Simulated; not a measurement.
Antifluorite Li₂Te

These are PBEsol-D3(BJ) (PAW) values and carry that method's errors.

Settings: plane-wave cutoff 520 eV, 10×10×10 k mesh, Fermi–Dirac smearing 0.01 eV, scalar-relativistic PAW data made under PBE.

Cell (relaxed at this level):

Space group Fm-3m (No. 225); a = b = c = 6.3002 Å, α = β = γ = 90.00°

| atom | site | symmetry | x | y | z |
|---|---|---|---|---|---|
| Li | 8c | -43m | 0.2500 | 0.2500 | 0.2500 |
| Te | 4a | m-3m | 0.0000 | 0.0000 | 0.0000 |
(The calculation used a cell of 3 atoms; values per cell refer to that cell.)

```
Property                                        Value
-------------------------------------------  --------
bulk modulus                                 31.2 GPa
band gap                                      2.25 eV
smallest direct gap on the k points sampled   3.41 eV
pressure derivative B′ of the bulk modulus        3.9
```

Spin–orbit coupling is not included; with these elements it can move the gap by several tenths of an eV or more.

Computed values are for the static lattice.

It cost roughly 28 core-seconds of CPU time.
